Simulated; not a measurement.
Start of a relaxation of (GaAs)6/(InAs)6 zinc blende (001) superlattice on GaAs -3.0%:

```xyz
24
Lattice="3.9422 0.0000 0.0000 0.0000 3.9422 0.0000 0.0000 0.0000 37.4148" Properties=species:S:1:pos:R:3 pbc="T T T"
Ga     0.0000     0.0000     0.0000
As     1.9711     0.0000     1.4656
Ga     1.9711     1.9711     2.9312
As     0.0000     1.9711     4.3967
Ga     0.0000     0.0000     5.8623
As     1.9711     0.0000     7.3279
Ga     1.9711     1.9711     8.7935
As     0.0000     1.9711    10.2591
Ga     0.0000     0.0000    11.7247
As     1.9711     0.0000    13.1903
Ga     1.9711     1.9711    14.6559
As     0.0000     1.9711    16.1214
In     0.0000     0.0000    17.7737
As     1.9711     0.0000    19.4261
In     1.9711     1.9711    21.0784
As     0.0000     1.9711    22.7307
In     0.0000     0.0000    24.3830
As     1.9711     0.0000    26.0353
In     1.9711     1.9711    27.6877
As     0.0000     1.9711    29.3400
In     0.0000     0.0000    30.9923
As     1.9711     0.0000    32.6446
In     1.9711     1.9711    34.2969
As     0.0000     1.9711    35.9492
```

Method: PBE (plane waves to 420 eV, PAW). No spin–orbit coupling. Its k-point mesh 8×8×1, Fermi–Dirac width 0.01 eV.

Held fixed: cell quantities a, b, angles; free forces relaxed under 0.02 eV/Å.

Problem. What does it relax into, and how much energy is released?

Solution. The energy falls by 0.119 eV, and the end has space group P-4m2, which the start had and the run cannot lower.

```xyz
24
Lattice="3.9422 0.0000 0.0000 0.0000 3.9422 0.0000 0.0000 0.0000 38.0988" Properties=species:S:1:pos:R:3 pbc="T T T"
Ga     0.0000     0.0000     0.0998
As     1.9711     0.0000     1.5745
Ga     1.9711     1.9711     3.0473
As     0.0000     1.9711     4.5190
Ga     0.0000     0.0000     5.9906
As     1.9711     0.0000     7.4619
Ga     1.9711     1.9711     8.9332
As     0.0000     1.9711    10.4047
Ga     0.0000     0.0000    11.8764
As     1.9711     0.0000    13.3493
Ga     1.9711     1.9711    14.8240
As     0.0000     1.9711    16.2829
In     0.0000     0.0000    17.9977
As     1.9711     0.0000    19.6981
In     1.9711     1.9711    21.4003
As     0.0000     1.9711    23.1040
In     0.0000     0.0000    24.8075
As     1.9711     0.0000    26.5113
In     1.9711     1.9711    28.2151
As     0.0000     1.9711    29.9185
In     0.0000     0.0000    31.6223
As     1.9711     0.0000    33.3244
In     1.9711     1.9711    35.0249
As     0.0000     1.9711    36.7396
```
